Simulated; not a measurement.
Si on the 1x1 (110) surface of bcc Ta, one in a 1x1 cell, energies for each (7.8 Å²). Energies are against bulk silicon, per atom (not a free Si atom), without zero-point or thermal terms; each row is named by its start.

These are PBE (plane waves to 420 eV, PAW) values and carry that method's errors.

Set-up: 5 atoms, 6.8 Å thick at the start under the adsorbate (thin: gaps and levels are the slab's own); mesh 10x10x1; 0.1 eV smearing; dipole correction on; 2 atoms held, the rest relaxed; each run with such symmetry as its start has; spin where the adsorbate may keep a moment, no spin-orbit, no U, no dispersion correction.

A negative adsorption energy means that the adsorbate is more stable on the surface than in its reference. Heights count from the host atoms within 0.3 Å of the top one.

| starting site | E_ads (eV) | height (Å) | nearest host atom (Å) | bonded to | Δ work function (eV) | lateral drift (Å) | moment (μB) |
|---|---|---|---|---|---|---|---|
| top Ta | [?] | 2.60 | Ta 2.60 | Ta | 0.05 | 0.0 | 0.0 |
| hollow Ta-Ta-Ta | -0.59 | 2.11 | Ta 2.70 | 3 Ta | 0.53 | 0.3 | – |
| bridge Ta-Ta (span 2.9 Å) | [?] | 2.27 | Ta 2.69 | 2 Ta | 0.29 | 0.0 | – |
| bridge Ta-Ta (span 3.3 Å) | -0.59 | 2.10 | Ta 2.68 | 4 Ta | 0.55 | 0.0 | – |

Question: Some entries are withheld; supply them.

Answer: 
- top Ta, E_ads (eV): 0.32
- bridge Ta-Ta (span 2.9 Å), E_ads (eV): -0.34
